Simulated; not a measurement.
Band offsets of ZnSe less GaAs at a (110) junction, both in the zinc blende type on the lattice of Ge, plain interfaces, from a 9/7 superlattice relaxed at PBE. PBE and r2SCAN ran on that superlattice and on bulk cells of both materials strained to Ge; HSE06 ran on the bulk cells alone, at their PBE geometry and on a coarser mesh.

Levels used, each named beside its values: PBE (plane waves to 420 eV, PAW); r2SCAN (plane waves to 500 eV, PAW); HSE06 (plane waves to 420 eV, PAW). Geometries and values that name no level are of the first. Spin–orbit coupling is left out; PBE gaps are too small against experiment. Its k-point mesh 8×6×1, Fermi–Dirac width 0.01 eV. HSE06 ran on meshes of its own (5×4×5); its edges and gaps are taken over the mesh and over extra points off it, mostly where PBE has its edges.

```csv
level,valence offset (eV),conduction offset (eV),alignment
PBE,-0.73,+0.25,type I
r2SCAN,-0.80,+0.28,type I
"HSE06 edges, PBE line-up",?,?,?
```

Q: Complete the blanks.

A: 
- HSE06 edges, PBE line-up, valence offset (eV): -0.96
- HSE06 edges, PBE line-up, conduction offset (eV): +0.27
- HSE06 edges, PBE line-up, alignment: type I

Against the last row, PBE's valence offset differs by +0.23 eV and its conduction offset by -0.02 eV (PBE less that row).
